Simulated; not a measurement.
AlP under load (space group Imm2), PBEsol with spin-orbit coupling, rigid bands run with an electronic-structure code. Condition of this run: uniaxial stress along [110] of 1 GPa (compression positive) (the target of the relaxation). Band gap 1.38 eV, N_c = 1.28e19 cm⁻³ and N_v = 2.70e19 cm⁻³ at 300 K, conductivity masses along z (a = (-0.01, 2.72, 2.75) Å; b = (2.72, -0.01, 2.75) Å; c = (2.71, 2.71, 0.00) Å) of 0.280 mₑ (electrons) and 0.700 mₑ (holes). Take k_BT = 0.02585 eV.

**Question.** What thermal injection velocity √(2k_BT/πm) limits a ballistic channel along the direction named?

**Answer.** 1.02e7 cm/s for electrons and 6.43e6 cm/s for holes, a ratio of √(m_h/m_e) = 1.58, for dilute carriers.

**Question.** A film of it is 3 nm thick, with its normal along the direction named. Estimate the confinement energies in an infinite well.

**Answer.** ħ²π²/(2m t²) = 0.376 eV·nm²/(m/mₑ × t²) gives 149 meV for electrons and 59.7 meV for holes, so the gap would widen to about 1.59 eV. Finite barriers and nonparabolic bands lower this, and with several valleys or bands the heaviest mass along the normal sets the lowest level, not this average.

**Question.** Find the intrinsic carrier density and the intrinsic Fermi level.

**Answer.** n_i = √(N_c N_v) exp(−E_g/2k_BT) = 1.86e19 × exp(−26.69) = 4.8e7 cm⁻³. The level lies (k_BT/2) ln(N_v/N_c) = 10 meV from mid-gap (positive towards the conduction band). Each 0.1 eV added to the gap lowers n_i by a factor of 6.9.

Rigid bands with the computed gap; masses take one relaxation time for all states.
